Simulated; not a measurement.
# PbTiO3 in the cubic perovskite structure (space group Pm-3m, No. 221)

```
PbTiO3
1.0
    3.96644     0.00000     0.00000
    0.00000     3.96644     0.00000
    0.00000     0.00000     3.96644
Pb Ti O
1 1 3
Cartesian
  0.00000   0.00000   0.00000
  1.98322   1.98322   1.98322
  0.00000   1.98322   1.98322
  1.98322   1.98322   0.00000
  1.98322   0.00000   1.98322
```

The values are results of Kohn–Sham DFT with the PBE functional, run with PAW and 420 eV plane waves, no SOC, not measurements. k-mesh 8×8×8 (Γ-centred); smearing 0.05 eV (Fermi–Dirac).

| Property | Value |
|---|---|
| Volume per atom | 12.48 Å³ |
| Density | 8.06 g/cm³ |
| Band gap | 1.66 eV, indirect, X → Γ |
| Hole mass | 0.24 mₑ along k, 0.77 mₑ across |
| Lowest conduction-band minima above the VBM | Γ 1.66 eV |
| Total energy | -3222.468 eV/atom (σ→0; compares only within this code and set-up) |

With Pb present, leaving out spin-orbit coupling can change the band edges. Effective masses come from finite differences of ±0.01 Å⁻¹. Along k means along the line from Γ to the band edge. Whether these cells are dynamically stable was not tested. The final runs are not spin-polarised. Many cubic perovskites are stable only at high temperature; tilts and polar distortions were not tested. This is not the structure that PbTiO3 has at room temperature and ambient pressure.
